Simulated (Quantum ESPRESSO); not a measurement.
**Worked example: self-consistent single point of TiAl2 (I4_1/amd, 12 atoms in the cell) in Quantum ESPRESSO**

Method of the run: LDA (PZ), GBRV 1.5 ultrasoft (LDA) pseudopotentials (plane waves; Quantum ESPRESSO).

The input file:

```fortran
&control
 calculation = 'scf',
 prefix = 'run',
 outdir = './tmp',
 pseudo_dir = './',
 tprnfor = .true.,
 tstress = .true.,
/
&system
 ibrav = 7,
 celldm(1) = 7.2858768680,
 celldm(3) = 6.116689318172,
 nat = 12,
 ntyp = 2,
 ecutwfc = 50,
 ecutrho = 400,
 occupations = 'smearing',
 smearing = 'marzari-vanderbilt',
 degauss = 0.019992,
/
&electrons
 conv_thr = 1e-10,
/
ATOMIC_SPECIES
Ti    47.8670  ti_lda_v1.4.uspp.F.UPF
Al    26.9815  al_lda_v1.uspp.F.UPF
ATOMIC_POSITIONS angstrom
Ti   -1.9277600000    0.0000000000    4.0562790960
Ti    0.0000000000    0.0000000000   21.7435425960
Ti    0.0000000000    0.0000000000    1.8394754040
Ti   -1.9277600000    0.0000000000    7.7352299040
Al    0.0000000000    0.0000000000    9.7544079052
Al    0.0000000000    1.9277600000    3.8586534052
Al    0.0000000000    1.9277600000    7.9328555948
Al    0.0000000000    0.0000000000   13.8286100948
Al    0.0000000000    0.0000000000    5.8964619905
Al    0.0000000000    1.9277600000    0.0007074905
Al    0.0000000000    1.9277600000   11.7908015095
Al    0.0000000000    0.0000000000   17.6865560095
K_POINTS automatic
8 8 8  0 0 0
```

Output, abridged:

```
     G-vector sticks info
     --------------------
     sticks:   dense  smooth     PW     G-vecs:    dense   smooth      PW
     Sum        5241    2629    875               159641    56593   10833

     bravais-lattice index     =            7
     lattice parameter (alat)  =       7.2859  a.u.
     unit-cell volume          =    1182.8561 (a.u.)^3
     number of atoms/cell      =           12
     number of atomic types    =            2
     number of electrons       =        72.00
     number of Kohn-Sham states=           43
     kinetic-energy cutoff     =      50.0000  Ry
     charge density cutoff     =     400.0000  Ry
     scf convergence threshold =      1.0E-10
     mixing beta               =       0.7000
     number of iterations used =            8  plain     mixing
     Exchange-correlation= SLA  PZ   NOGX NOGC
                           (   1   1   0   0   0   0   0)

     crystal axes: (cart. coord. in units of alat)
               a(1) = (   0.500000  -0.500000   3.058345 )
               a(2) = (   0.500000   0.500000   3.058345 )
               a(3) = (  -0.500000  -0.500000   3.058345 )

     reciprocal axes: (cart. coord. in units 2 pi/alat)
               b(1) = (  1.000000 -1.000000  0.000000 )
               b(2) = (  0.000000  1.000000  0.163487 )
               b(3) = ( -1.000000  0.000000  0.163487 )

     ./ti_lda_v1.4.uspp.F.UPF
     Pseudo is Ultrasoft + core correction, Zval = 12.0
     Using radial grid of  851 points,  6 beta functions with:
     Q(r) pseudized with  6 coefficients,  rinner =    1.000   1.000   1.000
                                                       1.000   1.000

     ./al_lda_v1.uspp.F.UPF
     Pseudo is Ultrasoft + core correction, Zval =  3.0
     Using radial grid of  893 points,  3 beta functions with:
     Q(r) pseudized with  8 coefficients,  rinner =    0.900   0.900   0.900
                                                       0.900   0.900

     atomic species   valence    mass     pseudopotential
     Ti               12.00    47.86700     Ti( 1.00)
     Al                3.00    26.98150     Al( 1.00)

     16 Sym. Ops., with inversion, found ( 8 have fractional translation)

   Cartesian axes

     site n.     atom                  positions (alat units)
         1        Ti     tau(   1) = (  -0.5000000   0.0000000   1.0520706  )
         2        Ti     tau(   2) = (   0.0000000   0.0000000   5.6395876  )
         3        Ti     tau(   3) = (   0.0000000   0.0000000   0.4771018  )
         4        Ti     tau(   4) = (  -0.5000000   0.0000000   2.0062741  )
         5        Al     tau(   5) = (   0.0000000   0.0000000   2.5299850  )
         6        Al     tau(   6) = (   0.0000000   0.5000000   1.0008127  )
         7        Al     tau(   7) = (   0.0000000   0.5000000   2.0575320  )
         8        Al     tau(   8) = (   0.0000000   0.0000000   3.5867043  )
         9        Al     tau(   9) = (   0.0000000   0.0000000   1.5293558  )
        10        Al     tau(  10) = (   0.0000000   0.5000000   0.0001835  )
        11        Al     tau(  11) = (   0.0000000   0.5000000   3.0581612  )
        12        Al     tau(  12) = (   0.0000000   0.0000000   4.5873335  )

     number of k points=    59  Marzari-Vanderbilt smearing, width (Ry)=  0.0200
                       cart. coord. in units 2pi/alat
        k(    1) = (   0.0000000   0.0000000   0.0000000), wk =   0.0039062
        k(    2) = (  -0.1250000   0.0000000   0.0204359), wk =   0.0312500
        k(    3) = (  -0.2500000   0.0000000   0.0408718), wk =   0.0312500
   [... 56 lines left out ...]

     Dense  grid:   159641 G-vectors     FFT dimensions: ( 150, 160, 160)

     Smooth grid:    56593 G-vectors     FFT dimensions: ( 108, 108, 108)

     Initial potential from superposition of free atoms

     starting charge      67.9823, renormalised to      72.0000

     negative rho (up, down):  3.073E-03 0.000E+00

     Self-consistent Calculation

     iteration #  1     ecut=    50.00 Ry     beta= 0.70
     Davidson diagonalization with overlap
     ethr =  1.00E-02,  avg # of iterations =  2.9

     negative rho (up, down):  2.898E-03 0.000E+00

     total energy              =    -530.12068812 Ry
     estimated scf accuracy    <       0.89535051 Ry

     iteration #  2     ecut=    50.00 Ry     beta= 0.70
     Davidson diagonalization with overlap
     ethr =  1.24E-03,  avg # of iterations =  5.1

     negative rho (up, down):  1.608E-03 0.000E+00

     total energy              =    -529.84741693 Ry
     estimated scf accuracy    <       2.94724874 Ry

     iteration #  3     ecut=    50.00 Ry     beta= 0.70
     Davidson diagonalization with overlap
     ethr =  1.24E-03,  avg # of iterations =  4.8

     negative rho (up, down):  1.555E-03 0.000E+00

     total energy              =    -530.44353923 Ry
     estimated scf accuracy    <       0.46780079 Ry

   [... 10 blocks of this kind left out ...]

     iteration # 14     ecut=    50.00 Ry     beta= 0.70
     Davidson diagonalization with overlap
     ethr =  1.49E-13,  avg # of iterations =  7.0

     negative rho (up, down):  1.438E-03 0.000E+00

     total energy              =    -530.51108009 Ry
     estimated scf accuracy    <          2.9E-10 Ry

     iteration # 15     ecut=    50.00 Ry     beta= 0.70
     Davidson diagonalization with overlap
     ethr =  1.49E-13,  avg # of iterations =  4.0

     negative rho (up, down):  1.438E-03 0.000E+00

     End of self-consistent calculation

          k = 0.0000 0.0000 0.0000 (  7111 PWs)   bands (ev):

   -44.8630 -44.8617 -44.8245 -44.8232 -21.5399 -21.5384 -21.5384 -21.5154
   -21.5052 -21.5052 -21.4971 -21.4971 -21.3807 -21.3807 -21.3622 -21.3369
     0.6188   1.3097   2.3099   4.8817   4.8899   7.9990   8.5441   8.6116
     9.0990   9.0990   9.2401   9.2401   9.3188   9.4518   9.5951  10.4257
    10.4257  10.4338  10.4338  10.5401  11.2830  11.4351  11.8097  11.8097
    12.0591  12.1075  12.3136

          k =-0.1250 0.0000 0.0204 (  7073 PWs)   bands (ev):

   -44.8624 -44.8605 -44.8253 -44.8234 -21.5431 -21.5401 -21.5365 -21.5170
   -21.5131 -21.5048 -21.5010 -21.4983 -21.3804 -21.3802 -21.3601 -21.3361
     0.7844   1.4434   2.4916   4.7864   5.2382   7.5121   7.7130   8.1968
     8.9184   9.0671   9.1282   9.1783   9.3245   9.5026   9.7354  10.1758
    10.2768  10.4628  10.5665  10.9956  11.1155  11.4664  11.6325  11.8868
    12.1278  12.2460  12.3262

   [... 57 blocks of this kind left out ...]

     the Fermi energy is    11.1155 ev

!    total energy              =    -530.51108009 Ry
     estimated scf accuracy    <          1.3E-11 Ry
     smearing contrib. (-TS)   =       0.00055001 Ry
     internal energy E=F+TS    =    -530.51163010 Ry

     The total energy is F=E-TS. E is the sum of the following terms:
     one-electron contribution =    -234.73117019 Ry
     hartree contribution      =     145.01807406 Ry
     xc contribution           =    -106.42821091 Ry
     ewald contribution        =    -334.37032305 Ry

     convergence has been achieved in  15 iterations

     negative rho (up, down):  1.438E-03 0.000E+00

     Forces acting on atoms (cartesian axes, Ry/au):

     atom    1 type  1   force =    -0.00000000    0.00000000   -0.00038984
     atom    2 type  1   force =     0.00000000    0.00000000   -0.00038984
     atom    3 type  1   force =     0.00000000    0.00000000    0.00038984
     atom    4 type  1   force =     0.00000000    0.00000000    0.00038984
     atom    5 type  2   force =    -0.00000000    0.00000000    0.00048592
     atom    6 type  2   force =     0.00000000    0.00000000    0.00048592
     atom    7 type  2   force =     0.00000000   -0.00000000   -0.00048592
     atom    8 type  2   force =    -0.00000000    0.00000000   -0.00048592
     atom    9 type  2   force =     0.00000000    0.00000000    0.00000276
     atom   10 type  2   force =     0.00000000    0.00000000    0.00000276
     atom   11 type  2   force =     0.00000000    0.00000000   -0.00000276
     atom   12 type  2   force =     0.00000000    0.00000000   -0.00000276

     Total force =     0.001246     Total SCF correction =     0.000005

     negative rho (up, down):  1.438E-03 0.000E+00
          total   stress  (Ry/bohr**3)                   (kbar)     P=       43.28
   0.00028399   0.00000000   0.00000000           41.78        0.00        0.00
   0.00000000   0.00028399  -0.00000000            0.00       41.78       -0.00
   0.00000000  -0.00000000   0.00031467            0.00       -0.00       46.29

   JOB DONE.
```

The run converged in 15 iterations.

The starting cell comes from a database of computed structures (which also holds hypothetical and non-ambient phases and stackings), without a prior relaxation at this level. Its lattice was rescaled by a random factor within 2.5 % of one. Spin polarisation is off. With a pressure of about 4 GPa the cell is away from its equilibrium volume at this level.

Cost on one core of a shared machine: roughly 70 min.
